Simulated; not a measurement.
Model: wurtzite AlN(10-10), 3x2 cell, 3 double layers, lowest double layer fixed; cell 9.3 x 10.0 Å; about 6 Å thick over the host's atoms, 24 atoms held. Method: PBE-D3(BJ) (plane waves to 420 eV, PAW). Sampling: 1x1x1 k points. The slab states were run without spin polarisation. No Hubbard U. A thicker slab, a larger cell or a denser mesh can move such energies by a tenth of an eV or more. All energies are electronic energies at 0 K, without vibrations. Each state was relaxed from one prepared geometry.

One DMZ a cell is brought to wurtzite AlN(10-10). Relaxed result near the molecule:

```
atom    x (Å)  y (Å)   z (Å)
------  -----  -----  ------
Al(14)  1.536  7.404   6.394
N(24)   3.114  1.859   7.180
N(36)   3.114  6.844   7.214
Al(37)  3.114  4.929   7.346
Al(38)  4.692  7.404   6.393
Zn(a0)  3.121  7.364   9.009
C(a1)   3.129  8.134  10.763
H(a2)   4.064  7.873  11.277
H(a3)   3.045  9.228  10.731
H(a4)   2.286  7.737  11.343
C(a5)   3.115  4.488   9.289
H(a6)   2.228  4.847   9.839
H(a7)   3.123  3.394   9.393
H(a8)   3.996  4.860   9.843
```

Question: What is the energy change on arrival against the free DMZ and the slab before, and how much of it is dispersion?

Answer: -2.31 eV (negative: bound); the D3 term gives -0.59 eV of it. Bonds to the surface: N(36)-Zn(a0) 1.87 Å, Al(37)-C(a5) 1.99 Å. The molecule was placed already dissociated, with the bond between Zn(a0) and C(a5) broken, and relaxed to ZnCH3 on N and CH3 on Al. Whether it splits without a barrier was not tested. The energy is that of dissociative adsorption, not of an intact molecule.

Here DMZ is dimethylzinc.
